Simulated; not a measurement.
A computed series for LaCuSeO: carrier doping

Consider LaCuSeO (space group P4/nmm, No. 129).

```
LaCuSeO
1.0
    4.01623     0.00000     0.00000
    0.00000     4.01623     0.00000
    0.00000     0.00000     8.63667
La Cu Se O
2 2 2 2
Cartesian
  0.00000   2.00812   7.40382
  2.00812   0.00000   1.23285
  2.00812   2.00812   4.31834
  0.00000   0.00000   4.31834
  0.00000   2.00812   2.86208
  2.00812   0.00000   5.77459
  2.00812   2.00812   0.00000
  0.00000   0.00000   0.00000
```

Carriers are added at fixed cell with a uniform background; the Fermi–Dirac width is that of 300 K.

Calculations: DFT with PBEsol, PAW potentials and a 420 eV plane-wave cutoff, no spin-orbit coupling.

Notes on the quantities. Fermi level from band edge: Fermi level relative to the doped band's edge (positive inside the band; to 0.05 eV).

```json
[
 {"case": "undoped", "Fermi level from band edge": "–", "largest internal atomic displacement": "–", "gap between the host's bands": "1.42 eV"},
 {"case": "electrons 2.0×10^21 cm⁻³", "Fermi level from band edge": "+0.60 eV", "largest internal atomic displacement": "0.015 Å", "gap between the host's bands": "1.42 eV"},
 {"case": "electrons 3.0×10^21 cm⁻³", "Fermi level from band edge": "+0.65 eV", "largest internal atomic displacement": "0.020 Å", "gap between the host's bands": "1.42 eV"},
 {"case": "electrons 1.0×10^22 cm⁻³", "Fermi level from band edge": "+0.65 eV", "largest internal atomic displacement": "0.126 Å", "gap between the host's bands": "1.51 eV"},
 {"case": "holes 2.0×10^21 cm⁻³", "Fermi level from band edge": "+0.25 eV", "largest internal atomic displacement": "0.025 Å", "gap between the host's bands": "1.52 eV"},
 {"case": "holes 3.0×10^21 cm⁻³", "Fermi level from band edge": "+0.35 eV", "largest internal atomic displacement": "0.037 Å", "gap between the host's bands": "1.57 eV"},
 {"case": "holes 1.0×10^22 cm⁻³", "Fermi level from band edge": "+0.65 eV", "largest internal atomic displacement": "0.122 Å", "gap between the host's bands": "1.88 eV"}
]
```

Carriers are added with a uniform compensating background; total energy and stress of such cells depend on the potential's zero and are not compared; many-body gap narrowing is missing at this level. Stability against distortions was not tested. No Hubbard U is applied. The final runs are not spin-polarised.
